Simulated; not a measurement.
## In$_{2}$Co$_{3}$S$_{2}$ (space group R-3m, No. 166; non-magnetic)

In₂Co₃S₂ is taken in the trigonal space group R-3m, hexagonal axes (No. 166), Pearson symbol hR7. Lattice parameters: a = 5.237 Å, b = 5.237 Å, c = 13.385 Å, α = 90.00°, β = 90.00°, γ = 120.00°. In1 on 3b sees 6 Co at 2.619 Å. In2 on 3a is surrounded by 6 Co at 2.695 Å. Co on 9d is surrounded by 2 S at 2.129 Å and 4 In at 2.619–2.695 Å (octahedral). S on 6c is coordinated by 3 Co at 2.129 Å (trigonal pyramidal). (Neighbours: up to the widest gap in distance over summed covalent radii, below 1.35, at either atom; cation-cation and far metal-metal contacts left out.)
(The calculation used a cell of 7 atoms; values per cell refer to that cell.)

All numbers come from PBEsol (plane waves to 420 eV, PAW, no SOC). Γ-centred 11×11×11 mesh, Fermi–Dirac width 0.05 eV.

- Volume per atom: 15.14 Å³
- Density: 7.37 g/cm³
- Band gap: zero
- Total energy: -4014.624 eV/atom (σ→0; compares only within this code and set-up)

Stability against distortions was not tested. Seeded moments were not kept for the base. The final runs are not spin-polarised. An odd electron count without spin: In2Co3S2.

The program is a quantum-chemistry and plane-wave code.
